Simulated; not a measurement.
Consider La₂O₃ (space group P-3m1, No. 164; a = 3.940 Å, c = 6.188 Å).

(Cell as relaxed with PBE.)

Levels (PAW, earlier PAW set): PBE (420 eV, no SOC); PBEsol (420 eV, no SOC).

Each level relaxes its own structure.

```
base                      PBE    PBEsol
-------------------  --------  --------
volume per atom      16.64 Å³  15.96 Å³
lattice parameter a   3.940 Å   3.906 Å
band gap              3.83 eV   3.77 eV
```

Perturbation: Se takes the place of O on all its sites, then cell and atoms are relaxed.

| quantity | PBE | PBEsol |
|---|---|---|
| shift of the gap caused by the change | -2.05 eV | ? |
| c/a ratio | 1.542 | ? |
| gap character | indirect, Γ → M | ? |
| lattice parameter a | 4.849 Å | ? |
| valence-band top at Γ (three highest levels, from the VBM) | 0.00, -0.65, -0.65 eV | ? |

Problem. What does PBEsol give?

Solution. 
- shift of the gap caused by the change, PBEsol: -2.10 eV
- c/a ratio, PBEsol: 1.486
- gap character, PBEsol: direct at Γ
- lattice parameter a, PBEsol: 4.820 Å
- valence-band top at Γ (three highest levels, from the VBM), PBEsol: 0.00, -0.61, -0.61 eV

PBE's shift of the gap caused by the change lies 0.05 eV above PBEsol's; PBE's c/a ratio lies 0.0566 above PBEsol's; they disagree on the gap character; PBE's lattice parameter a lies 0.029 Å above PBEsol's (0.6 %). Neither level is exact; PBEsol is the comparison here, not a measurement.

No phonon test of stability was made. As relaxed here, La2Se3 is a hypothetical phase, not in the database extracts checked.
